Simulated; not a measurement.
**Response to strain in KTaO3**

Base system: KTaO$_{3}$ in the cubic perovskite structure (space group Pm-3m, No. 221; a = 4.0244 Å). Axes: x, y, z lie along the cube axes.

Strains are applied to the cell and any free atomic positions relax; under biaxial strain the out-of-plane vector relaxes too.

All numbers come from PBE, spin-orbit coupling left out.

Notes on the quantities. in-plane stress: mean in-plane stress (compression positive).

| case | out-of-plane strain | shortest interatomic distance | in-plane stress |
|---|---|---|---|
| base | – | 2.012 Å | – |
| biaxial strain +0.50 %, plane normal [111], relaxed out of plane | -0.38 % | 2.016 Å | -1.7 GPa |
| biaxial strain +1.00 %, plane normal [111], relaxed out of plane | -0.75 % | 2.021 Å | -3.4 GPa |
| biaxial strain +1.50 %, plane normal [111], relaxed out of plane | -1.11 % | 2.025 Å | -5.0 GPa |
| biaxial strain +2.00 %, plane normal [111], relaxed out of plane | -1.46 % | 2.029 Å | -6.7 GPa |
| biaxial strain +2.50 %, plane normal [111], relaxed out of plane | -1.81 % | 2.034 Å | -8.2 GPa |

Stability against distortions was not tested.
